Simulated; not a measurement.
**Competing hops of O vacancy in wurtzite BeO, charge state +2**

Defect: O vacancy in wurtzite BeO, charge state +2. The numbers are results of PBE, PAW (plane waves to 420 eV), not measurements.

Cell of 72 host sites held at the relaxed PBE lattice; the Γ point alone; Fermi-Dirac width 0.01 eV, spin-restricted; finite-size errors left in. Energies are static. The charge state is imposed; whether it is stable for some Fermi level was not computed. Forms of the defect that were not tried may lie lower.

Barriers: single points on a 2×2×2 k-point mesh shifted by half a step along c at the bands' geometries (they differ from the bands' own by up to 0.14 eV, and are uncertain by about as much).

| Route | Start site over the lowest site run (eV) | Hop (Å) | Forward barrier (eV) | Backward barrier (eV) | Neighbours at the start | Neighbours at the saddle | Saddle order | Forward, on the band's own sampling (eV) |
|---|---|---|---|---|---|---|---|---|
| one O atom jumps into the vacancy from a nearby O site in the next O layer along c | 0.00 | 2.71 | 2.16 | 2.16 | Be at 1.57, 2 Be at 1.66, Be at 1.71 Å | Be at 1.46, Be at 1.55 Å | not checked, on a symmetry element | 2.02 |
| one O atom jumps into the vacancy from a nearby O site in the same basal layer | 0.00 | 2.68 | 2.60 | 2.60 | Be at 1.56, 2 Be at 1.66, Be at 1.70 Å | Be at 1.49, 2 Be at 1.81 Å | not checked, on a symmetry element | 2.48 |

Paths come from climbing-image nudged elastic band runs. Of the routes that converged and passed our checks, the lowest saddle point lies 2.16 eV above the lowest of the sites run (one O atom jumps into the vacancy from a nearby O site); other sites, such as split forms, and other routes may lie lower. A band can be held on a symmetry element, so unchecked saddle points there may be too high.
